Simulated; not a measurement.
Unnamed-code run on Cs2InAgCl6 (P1, 10 atoms in the cell): self-consistent single point.

Method: HSE06, default PAW files made with PBE (plane waves; the unnamed code).

```yaml
crystal:
  lattice:
    - [0.00000, 5.34020, 5.34020]
    - [5.34020, 0.00000, 5.34020]
    - [5.34020, 5.34020, 0.00000]
  atoms:
    - { symbol: Cs, position: [0.75301, 0.74643, 0.75264] }
    - { symbol: Cs, position: [0.24436, 0.25185, 0.25344] }
    - { symbol: In, position: [0.99964, 0.00316, 0.99950] }
    - { symbol: Ag, position: [0.49822, 0.49814, 0.50319] }
    - { symbol: Cl, position: [0.75631, 0.24261, 0.24622] }
    - { symbol: Cl, position: [0.24688, 0.75680, 0.75887] }
    - { symbol: Cl, position: [0.23683, 0.76170, 0.24070] }
    - { symbol: Cl, position: [0.76503, 0.24078, 0.75269] }
    - { symbol: Cl, position: [0.24421, 0.23770, 0.75101] }
    - { symbol: Cl, position: [0.75552, 0.76083, 0.24175] }
```

Reference input (self-consistent single point, DFT, PBE0, plane waves, default PAW files made with PBE): basis.ecutwfc = 420 eV; kpoints.mp_grid.grid = 2 2 2; kpoints.mp_grid.shift = 0.5 0.5 0.5; hamiltonian.xc = pbe0; hamiltonian.pseudopotentials = {kind: paw} (the program's default PAW files); scf.occupations.method = fixed. This run's input differs from it in these lines:

Unnamed-code input:
```diff
@@ -24,3 +24,3 @@
 hamiltonian:
-  xc: pbe0
+  xc: hse06
   pseudopotentials:
```

The program printed (abridged):

```
   [... inner SCF lines left out ...]
SCF 1 stopped early in 2 iterations: F = -31020.838622 eV  dr2 = 3.30e-4
Functional: x = pbe(κ = 0.804, μ = 0.2195149727645171) + 0.25 (exact − pbe) at short range (hse, ω = 0.20786987370883472 Å⁻¹), c = pbe(β = 0.06672455060314922); HSE06 as pw.x's `hse` composes it (authors' and Libxc's form: `xc: wpbeh`)
Exchange kernel: α = 0.2500, screened, ω = 0.2079 Å⁻¹, Wigner–Seitz truncation, v(0) = 1017.4502 eV·Å³, q-mesh 2×2×2, nearest image of the exchange supercell L = 15.10 Å, pair-density grid 30×30×30, without the augmentation charges, whose exchange [...]
SCF 2 stopped early in 7 iterations: F = -31042.564897 eV  dr2 = 5.03e-6
hybrid outer 1: dexx = +2.764e-2 eV, tail = 4.22e-5 eV
Exchange kernel: α = 0.2500, screened, ω = 0.2079 Å⁻¹, Wigner–Seitz truncation, v(0) = 1017.4502 eV·Å³, q-mesh 2×2×2, nearest image of the exchange supercell L = 15.10 Å, pair-density grid 30×30×30, without the augmentation charges, whose exchange [...]
SCF 3 converged in 4 iterations: F = -31042.564618 eV  dr2 = 4.89e-9
hybrid outer 2: dexx = +6.065e-7 eV, tail = 3.16e-8 eV, Δε = 1.85e-3 eV (about 5.45e-5 eV left of the loop's levels), ΔF = 6.82e-4 eV/Å (tail 2.31e-4)
hybrid SCF converged: 2 outer / 11 inner (+2 warm-up), last move |dexx| = 6.07e-7 eV, tail = 3.16e-8 eV
Stability not checked (fock_operator)
Free energy (F): -31042.564618 eV
Frozen-core exchange: fock
Internal energy: -31042.564618 eV  (E = F + TS)
E sigma→0 (E₀):  -31042.564618 eV
Fermi energy:    2.273630 eV
--- Forces (eV/Å), atoms counted from 1 ---
  atom   1  Cs     0.00728695    -0.02020148     0.00388366
  atom   2  Cs    -0.03044578     0.00495576     0.02121575
  atom   3  In    -0.05142469    -0.01370436    -0.15396548
  atom   4  Ag     0.03393417    -0.02227386     0.04090821
   [... lines left out ...]
  atom  10  Cl    -0.00753875    -0.02104983     0.40738968
--- Stress (GPa, compression-positive) ---
       -1.073763      -0.074312       0.038288
       -0.074312      -0.884669      -0.003004
        0.038288      -0.003004      -0.965235
  P = ⅓ Tr σ = -0.9746 GPa (-9.746 kbar)
  The stress holds the Pulay correction. Without it, at fixed plane waves, as pw.x and ABINIT print it: P = -0.9916 GPa
```

The run converged, with 13 iterations in all over 3 SCF loops. Against the reference run the pressure moves little (-1.06 to -0.97 GPa), the largest force goes from 0.446 to 0.435 eV/Å and the gap on the mesh goes from 3.994 to 3.276 eV.

The starting cell comes from a database of computed structures (which also holds hypothetical and non-ambient phases and stackings), without a prior relaxation at this level. Its atoms were displaced at random from the sites of space group no. 225. The unnamed code's pressure includes its estimate of the finite-basis (Pulay) stress. The shifted mesh does not hold Γ, so a gap read on it misses any band edge there.

Cost on one core of a shared machine: roughly 4 min.
